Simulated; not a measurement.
Given:

```
FeB4
1.0
    4.49415     0.02768    -0.00402
    0.03262     5.15123     0.00184
   -0.00269     0.00105     3.00754
Fe B
2 8
Direct
  0.50000   0.00000   0.00000
  0.00000   0.50000   0.50000
  0.15861   0.87138   0.50006
  0.84139   0.12862   0.49994
  0.66003   0.62848   0.00022
  0.33997   0.37152   0.99978
  0.74646   0.81388   0.50038
  0.25354   0.18612   0.49962
  0.24635   0.68776   0.00034
  0.75365   0.31224   0.99966
```

The cell is deliberately strained and was held fixed; only the atoms were relaxed. No spin polarisation.

The values are results of PBEsol, scalar-relativistic without spin-orbit coupling, not measurements. k-mesh 9×8×14 (Γ-centred); smearing 0.05 eV (Fermi–Dirac).

### Question
What is the computed band gap?

### Answer
Zero.

### Question
What is the computed space group?

### Answer
P-1 (No. 2).

### Question
What pressure does the calculation give?

### Answer
4.8 GPa.

The k-mesh was thinned below the usual density for a cell of low symmetry. For a metal this mesh is rough: anisotropic stresses are uncertain by several tenths of a GPa, and small strain energies follow. Each relaxation kept the symmetry of its starting cell; stability was not tested. The low symmetry and the pressure come from the imposed strain: the unstrained FeB4 cell is Pnnm (No. 58), at about zero pressure.
